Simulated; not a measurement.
Structure of amorphous hafnium silicate (Si$_{20}$O$_{47}$Hf$_{4}$) (periodic cell):

```xyz
71
Lattice="10.1741 0.0000 0.0000 0.0000 10.1741 0.0000 0.0000 0.0000 10.1741" Properties=species:S:1:pos:R:3 pbc="T T T"
Si     8.0292     8.3103     5.2841
Si     3.4182     8.0992     1.6237
Si     2.8823     4.2934     5.4724
Si     9.5602     6.8694     1.0324
Si     9.5705     0.6736     6.3804
Si     9.5173     5.8990     3.8956
Si     8.5838     3.4153     5.7706
Si     5.7998     9.5192     0.3140
Si     4.7530     1.3878     8.2993
Si     2.3357     3.5195     8.3713
Si     9.6302     1.9176     1.3749
Si     2.2084     7.0076     4.3080
Si     0.7582     9.5551     1.8394
Si     4.6015     0.1959     5.2847
Si     1.6848     9.9136     4.7919
Si     5.7388     4.1247     4.8037
Si     2.2847     5.6700     0.4338
Si     9.5723     2.6051     8.5431
Si     4.7942     2.9446     1.9829
Si     2.0383     3.4064     2.5564
O      7.1580     4.9635     9.2922
O      5.9981     5.7160     4.7047
O      3.2082     7.4424     3.1162
O      0.9690     0.4527     6.0631
O      2.4029     4.7841     1.7971
O      0.9239     2.9153     8.9239
O      4.7377     0.8430     6.7744
O      9.9098     8.3026     1.7796
O      6.9789     3.4140     5.5651
O      4.7800     0.2432     9.4594
O      9.2312     4.5018     4.7259
O      1.7687     8.3111     5.1589
O      0.2464     0.5941     0.8654
O      9.0762     1.9005     5.4191
O      3.0831     5.9877     5.3180
O      6.0864     8.2160     9.5520
O      2.1262     3.6551     4.1838
O      0.8338    10.0814     3.3993
O      2.6341     4.8384     9.2589
O      0.5422     2.9219     2.0840
O      3.1112     0.4686     4.6470
O      3.4409     2.3588     8.5022
O      4.9955     3.9832     0.7421
O      9.3750     1.1005     7.9536
O      4.8094     8.9310     1.5944
O      7.3958     8.9481     3.9370
O      8.8009     9.4657     6.1312
O      8.8678     2.6144    10.1240
O      8.9812     3.6411     7.3908
O      8.5732     7.0979     9.9717
O      3.3540     6.8943     0.5335
O      5.2537     6.2689     7.7692
O      8.4401     1.4905     2.3688
O      5.9191     1.8353     1.5595
O      3.2586     2.3806     2.1631
O      4.7062     8.7633     5.4744
O      9.0160     7.1074     4.8334
O      9.0133     5.9175     2.3242
O      5.6322     0.8319     4.2052
O      5.3725     3.6361     3.3239
O      7.1107     7.6100     6.5031
O      2.0477     3.9771     6.8174
O      6.0969     2.3050     8.5014
O      4.4040     3.7973     5.7164
O      2.2216     9.1493     1.3050
O      0.7575     6.2224     0.4061
O      0.9626     6.1233     3.8126
Hf     5.1621     6.9381     6.0044
Hf     7.0292     6.8352     8.6277
Hf     6.8517     0.3099     2.7110
Hf     6.6444     3.3122    10.0488
```

The numbers are results of PBE, scalar-relativistic without spin-orbit coupling (plane waves to 420 eV, PAW), not measurements. The usual formal charges leave 2 electrons over, so the level spacing at the Fermi energy parts defect or band states and needn't be the band gap.

A CHGNet melt-quench gave the starting glass, which DFT then relaxed. O atoms were pushed apart under 1.9 Å during the dynamics, to hinder bonds among them. The hot cell started wider than the set density and was brought back towards it in steps. It is the lowest in DFT energy of 2 quenches. It is a model cell: composition and starting density were chosen by hand, and all elements were melted together. No dispersion term was used. Its density started from a set value of 3.20 and ended at 3.20 g/cm³. Cooling (nominally 320 K/ps over its main leg) ran many orders faster than in experiment, which tends to leave more defects and strain. One small periodic cell is one sample of the glass; other quenches scatter about these values. The volume was held where the preparation left it, at a PBE pressure of 0.6 GPa. Stress components on the final sampling reach 2.8 GPa.

Cut-offs for bonds: Si-Si 2.60 Å, Si-O 1.92 Å, Si-Hf 2.89 Å, O-O 1.58 Å, O-Hf 2.65 Å, Hf-Hf 3.34 Å. Two cations that share two anions don't count as bonded, nor two that share one unless they lie closer than Si-Si 2.38 Å, Si-Hf 2.81 Å, Hf-Hf 3.25 Å.

### Question
Give the coordination numbers, mean bond lengths and angles.

### Answer

```yaml
Mean coordination of Si by anions: 3.95 (1 with 3, 19 with 4); 1 close contacts or bonds to cations besides
Mean coordination of O: 2.09 (43 with 2, 4 with 3)
Mean coordination of Hf by anions: 4.75 (1 with 4, 3 with 5); 1 close contacts or bonds to cations besides
Mean Si-O bond: 1.637 Å (spread 0.030 Å, 79 counted)
Mean O-Hf bond: 2.066 Å (spread 0.154 Å, 19 counted)
Bond angle at Si: mean 109.3°, spread 6.0°
Bond angle at O: mean 137.5°, spread 18.6°
Bond angle at Hf: mean 106.4°, spread 26.4°
```

### Question
Which atoms depart from the most common coordination of their element, if bonds to cations count as well as those to anions?

### Answer
O35 has 3 (Si12 1.68 Å, Si3 1.71 Å, Hf68 2.39 Å); O48 has 3 (Si18 1.73 Å, Si11 1.76 Å, Hf71 2.33 Å); O54 has 3 (Si19 1.64 Å, Hf70 2.13 Å, Hf71 2.35 Å); O61 has 3 (Si1 1.68 Å, Hf68 2.12 Å, Hf69 2.26 Å).

### Question
List the pairs of like atoms that count as bonded by the rules above.

### Answer
There are none by these rules.

### Question
What Bader charges do the atoms carry, from a run on the zone centre alone?

### Answer
Means (range): Si +3.21 e (+2.00 to +3.30), O -1.59 e (-1.67 to -1.19), Hf +2.57 e (+2.51 to +2.64).
```csv
atom,charge (e)
Si1,+3.27
Si2,+3.28
Si3,+3.27
Si4,+3.27
Si5,+3.29
Si6,+3.29
Si7,+3.28
Si8,+2.00
Si9,+3.28
Si10,+3.30
Si11,+3.26
Si12,+3.28
Si13,+3.28
Si14,+3.28
Si15,+3.28
Si16,+3.29
Si17,+3.30
Si18,+3.26
Si19,+3.26
Si20,+3.29
O21,-1.21
O22,-1.47
O23,-1.66
O24,-1.64
O25,-1.65
O26,-1.65
O27,-1.66
O28,-1.66
O29,-1.64
O30,-1.64
O31,-1.64
O32,-1.65
O33,-1.64
O34,-1.64
O35,-1.63
O36,-1.44
O37,-1.64
O38,-1.65
O39,-1.64
O40,-1.64
O41,-1.64
O42,-1.65
O43,-1.43
O44,-1.63
O45,-1.64
O46,-1.50
O47,-1.66
O48,-1.61
O49,-1.63
O50,-1.51
O51,-1.63
O52,-1.19
O53,-1.49
O54,-1.52
O55,-1.64
O56,-1.48
O57,-1.65
O58,-1.64
O59,-1.47
O60,-1.67
O61,-1.49
O62,-1.64
O63,-1.42
O64,-1.64
O65,-1.65
O66,-1.66
O67,-1.65
Hf68,+2.56
Hf69,+2.64
Hf70,+2.51
Hf71,+2.55
```
